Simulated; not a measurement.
Start of a relaxation of blue-P on blue-P on blue-P on blue-P (facing P atop P, which symmetry holds and which is mostly a maximum against sliding; blue-P a predicted or substrate-bound sheet, here free):

```
CELL_PARAMETERS angstrom
      3.25388     0.00000     0.00000
     -1.62694     2.81794     0.00000
      0.00000     0.00000    33.01000
ATOMIC_POSITIONS crystal
  P  0.33333 0.66667 0.27264
  P  0.66667 0.33333 0.31021
  P  0.66667 0.33333 0.41169
  P  0.00000 0.00000 0.44926
  P  0.00000 0.00000 0.55074
  P  0.33333 0.66667 0.58831
  P  0.33333 0.66667 0.68979
  P  0.66667 0.33333 0.72736
```

Calculation: PBE+D3(BJ) (plane waves to 420 eV, PAW). No spin–orbit coupling. Its k-point mesh 12×12×1, Fermi–Dirac width 0.01 eV. A dipole correction is on.

Held fixed: the whole cell; free forces relaxed under 0.012 eV/Å.

Task: What does it relax into, and how much energy is released?

Result: The energy falls by 0.159 eV, and the end has space group P-3m1, which the start had and the run cannot lower; the largest move of an atom within the cell is 0.765 Å (P1).

```
CELL_PARAMETERS angstrom
      3.25388     0.00000     0.00000
     -1.62694     2.81794     0.00000
      0.00000     0.00000    33.01000
ATOMIC_POSITIONS crystal
  P  0.33333 0.66667 0.24946
  P  0.66667 0.33333 0.28719
  P  0.66667 0.33333 0.40407
  P  0.00000 0.00000 0.44180
  P  0.00000 0.00000 0.55820
  P  0.33333 0.66667 0.59593
  P  0.33333 0.66667 0.71280
  P  0.66667 0.33333 0.75054
```
